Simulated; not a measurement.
Partial pair distribution functions of a relaxed model of amorphous silicon carbide (Si40C24), broadened by 0.06 Å; density 2.71 g/cm³. Level of theory: PBE, scalar-relativistic without spin-orbit coupling (plane waves to 420 eV, PAW).

A CHGNet melt-quench gave the starting glass, which DFT then relaxed. The hot cell started wider than the set density and was brought back towards it in steps. It is the lowest in DFT energy of 2 quenches. It is a model cell: composition and starting density were chosen by hand, and all elements were melted together. No dispersion term was used. A short ab initio anneal came between quench and relaxation. Its density started from a set value of 2.73 and ended at 2.71 g/cm³. The simulated quench (nominally 210 K/ps over its main leg) is rapid and tends to freeze in more defects than a deposited or slowly cooled glass has. One small periodic cell is one sample of the glass; other quenches scatter about these values. The volume was free in the relaxation, at fixed shape. Stress components on the final sampling reach 2.9 GPa. On a 2×2×2 Γ-centred mesh force components of up to 0.23 eV/Å stay, since the relaxation ran on one k-point at (1/4, 1/4, 1/4).

```tsv
r (Å)	g Si-Si	g Si-C	g C-C
1.15	0.00	0.00	0.00
1.25	0.00	0.00	0.22
1.35	0.00	0.00	1.99
1.45	0.00	0.00	3.11
1.55	0.00	0.00	3.05
1.65	0.00	0.01	0.47
1.75	0.00	0.87	0.01
1.85	0.00	6.05	0.00
1.95	0.00	6.67	0.00
2.05	0.00	1.30	0.00
2.15	0.05	0.07	0.00
2.25	0.65	0.07	0.01
2.35	1.72	0.07	0.24
2.45	2.38	0.12	1.04
2.55	1.61	0.18	1.43
2.65	0.90	0.26	1.14
2.75	0.54	0.47	1.02
2.85	0.65	0.45	1.00
2.95	0.95	0.43	1.68
3.05	1.66	0.55	3.50
3.15	1.59	0.71	4.01
3.25	1.41	0.94	2.40
3.35	1.19	1.09	1.38
3.45	1.42	1.28	1.11
3.55	1.16	1.18	0.77
3.65	1.04	1.47	0.92
3.75	0.95	1.48	0.98
3.85	0.95	1.31	0.94
3.95	1.11	1.21	0.81
4.05	0.98	0.97	0.82
4.15	0.89	0.96	0.87
4.25	1.15	1.15	0.78
4.35	1.04	0.88	0.85
4.45	0.75	0.87	0.84
4.55	0.68	0.99	0.94
4.65	0.86	1.03	0.66
4.75	0.95	0.86	0.65
```

Within 2.74 Å each Si has 2.65 Si neighbours on average.
